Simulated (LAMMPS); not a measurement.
Cu (fcc) with 50 % of Cu sites Ni at 2160 K and zero pressure, started from the melt, with several potentials, in cells of 4000 atoms, each at its potential's own volume.

Potentials compared:
- EAM-type CuNi.eam.alloy: classical MD, pair style eam/alloy, file CuNi.eam.alloy (LAMMPS); Onat and Durukanoglu, J Phys Cond Matt, 26, 035404 (2014)
- EAM-type smf7: classical MD, pair style eam, the elements' _smf7.eam files (smf7) (LAMMPS); Foiles, Phys Rev B 32, 7685 (1985)
- EAM-type universal-3 set of Foiles, Baskes and Daw: classical MD, pair style eam, the elements' _u3.eam files (universal-3 set of Foiles, Baskes and Daw) (LAMMPS); Foiles et al, Phys Rev B, 33, 7983 (1986)

```csv
potential,state,volume,"first peak of g(r), Cu-Ni",coordination number of Cu by Ni,self-diffusion coefficient of Cu (not corrected for cell size),mean frequency of atomic motion,rough cost (ms per atom and simulated ps)
EAM-type CuNi.eam.alloy,liquid,13.6748 ± 0.0009 Å³/atom,"2.48 Å, height 2.4",6.53 (counted to 3.54 Å),(7.8 ± 0.3) × 10^-5 cm²/s,4.6 THz,1 to 3
EAM-type smf7,liquid,14.395 ± 0.004 Å³/atom,"2.48 Å, height 2.3",6.07 (counted to 3.54 Å),(9.4 ± 0.3) × 10^-5 cm²/s,4.5 THz,0.3 to 1
"EAM-type universal-3 set of Foiles, Baskes and Daw",liquid,14.022 ± 0.003 Å³/atom,"2.45 Å, height 2.4",6.06 (counted to 3.46 Å),(9.22 ± 0.05) × 10^-5 cm²/s,4.5 THz,1 to 3
```

Costs are rough: whole-run CPU time with set-up and analysis, from shared machines, in bands a factor of about three wide.

Caution: a run this short can hold a crystal over, or a liquid under, the potential's own melting point, which these runs don't give.

States go by the mean squared displacement: a species diffuses where it passes 1.5 Å², still rises and gives D over 1e-6 cm²/s; a crystal has left its structure where atoms lie 0.35 Å off their sites on average or a cubic box changes its shape by 3 %, or the axial ratios of another lie 8 % off the starting cell's, which the potential's own relaxation can also do.

Errors of D are the spread over four groups of atoms in one short run; a floor of about 5 %, a picked value, is safer.

The ± values are statistical; the model's systematic error is not in them.
